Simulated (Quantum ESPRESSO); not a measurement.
Worked example: self-consistent single point of BeSO4 (I-4, 6 atoms in the cell) in Quantum ESPRESSO.

Computed with LDA (PZ), GBRV 1.5 ultrasoft (LDA) pseudopotentials (plane waves; Quantum ESPRESSO).

```yaml
crystal:
  lattice:
    - [-2.24500, 2.24500, 3.45000]
    - [2.24500, -2.24500, 3.45000]
    - [2.24500, 2.24500, -3.45000]
  atoms:
    - { symbol: S, position: [0.00000, 0.00000, 0.00000] }
    - { symbol: Be, position: [0.75000, 0.25000, 0.50000] }
    - { symbol: O, position: [0.36400, 0.00200, 0.10600] }
    - { symbol: O, position: [0.99800, 0.10400, 0.36200] }
    - { symbol: O, position: [0.89600, 0.25800, 0.89400] }
    - { symbol: O, position: [0.74200, 0.63600, 0.63800] }
```

Reference input (self-consistent single point, DFT, PBEsol, plane waves, GBRV 1.5 ultrasoft (PBESOL) pseudopotentials): ecutwfc = 40 Ry; ecutrho = 200 Ry; occupations = smearing; smearing = methfessel-paxton; degauss = 0.0036749 Ry; potentials = {S: s_pbesol_v1.4.uspp.F.UPF, Be: be_pbesol_v1.4.uspp.F.UPF, O: o_pbesol_v1.2.uspp.F.UPF}; K_POINTS = automatic 8 8 8 1 1 1; conv_thr = 1e-09 Ry; mixing_beta = 0.3. This run's input differs from it in these lines:

```diff
@@ -23,5 +23,5 @@
 ATOMIC_SPECIES
-S     32.0600  s_pbesol_v1.4.uspp.F.UPF
-Be     9.0122  be_pbesol_v1.4.uspp.F.UPF
-O     15.9990  o_pbesol_v1.2.uspp.F.UPF
+S     32.0600  s_lda_v1.4.uspp.F.UPF
+Be     9.0122  be_lda_v1.4.uspp.F.UPF
+O     15.9990  o_lda_v1.2.uspp.F.UPF
 CELL_PARAMETERS angstrom
```

Output (repeated stretches shortened):

```
     Self-consistent Calculation

     iteration #  1     ecut=    40.00 Ry     beta= 0.30

     total energy              =    -181.19846747 Ry
     estimated scf accuracy    <       1.58610399 Ry

     iteration #  2     ecut=    40.00 Ry     beta= 0.30

     total energy              =    -181.45294187 Ry
     estimated scf accuracy    <       0.07108466 Ry

     iteration #  3     ecut=    40.00 Ry     beta= 0.30

     total energy              =    -181.46644426 Ry
     estimated scf accuracy    <       0.02067215 Ry

   [... 7 blocks of this kind left out ...]

     iteration # 11     ecut=    40.00 Ry     beta= 0.30

     total energy              =    -181.46975009 Ry
     estimated scf accuracy    <          1.2E-09 Ry

     iteration # 12     ecut=    40.00 Ry     beta= 0.30
     End of self-consistent calculation

     the Fermi energy is     5.4283 ev

!    total energy              =    -181.46975009 Ry
     estimated scf accuracy    <          8.9E-10 Ry
     smearing contrib. (-TS)   =       0.00000000 Ry
     internal energy E=F+TS    =    -181.46975009 Ry

     convergence has been achieved in  12 iterations

     Forces acting on atoms (cartesian axes, Ry/au):

     atom    1 type  1   force =    -0.00000000   -0.00000000    0.00000000
     atom    2 type  2   force =     0.00000000    0.00000000    0.00000000
     atom    3 type  3   force =    -0.00007701   -0.04454388   -0.06764890
     atom    4 type  3   force =    -0.04454388    0.00007701    0.06764890
     atom    5 type  3   force =     0.00007701    0.04454388   -0.06764890
     atom    6 type  3   force =     0.04454388   -0.00007701    0.06764890

     Total force =     0.161994     Total SCF correction =     0.000064

          total   stress  (Ry/bohr**3)                   (kbar)     P=      -27.60
  -0.00004438   0.00000000  -0.00000000           -6.53        0.00       -0.00
   0.00000000  -0.00004438   0.00000000            0.00       -6.53        0.00
   0.00000000   0.00000000  -0.00047414            0.00        0.00      -69.75

   JOB DONE.
```

The run converged in 12 iterations. Against the reference run the pressure goes from 1.69 to -2.76 GPa, the largest force goes from 2.016 to 2.083 eV/Å and the gap on the mesh goes from 6.972 to 6.820 eV.

The starting cell comes from a database of published, mostly measured structures (it also holds non-ambient and calculated ones), without a prior relaxation at this level. Forces in this geometry exceed 1 eV/Å. The shifted mesh does not hold Γ, so a gap read on it misses any band edge there.

Cost on one core of a shared machine: roughly 110 s.
